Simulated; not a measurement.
Consider the following.

```xyz
7
Lattice="1.6781 0.9688 8.7030 -1.6781 0.9688 8.7030 0.0000 -1.9377 8.7030" Properties=species:S:1:pos:R:3 pbc="T T T"
Zn     0.0000     0.0000     5.7126
In     0.0000     0.0000     0.0805
Ga     0.0000     0.0000    20.5492
O      0.0000     0.0000     7.7092
O      0.0000     0.0000    18.5695
O      0.0000     0.0000     3.1601
O      0.0000     0.0000    22.5456
```

These are PBE, rigid bands (plane waves, PAW, scalar-relativistic) values and carry that method's errors. Condition of this run: functional PBE, cell relaxed with it. Geometry: cell and atoms relaxed with PBE.

What conductivity effective mass do dilute electrons have at 300 K?

0.198 (x), 0.198 (y), 0.183 (z) mₑ.

And the band gap?

1.12 eV at this level; semilocal functionals usually fall short of the measured gap.

Rigid bands, one relaxation time for all states, no polarons. Spin-orbit coupling is left out; where it splits the top of the valence band it changes the hole mass and lowers the gap by about a third of the splitting.
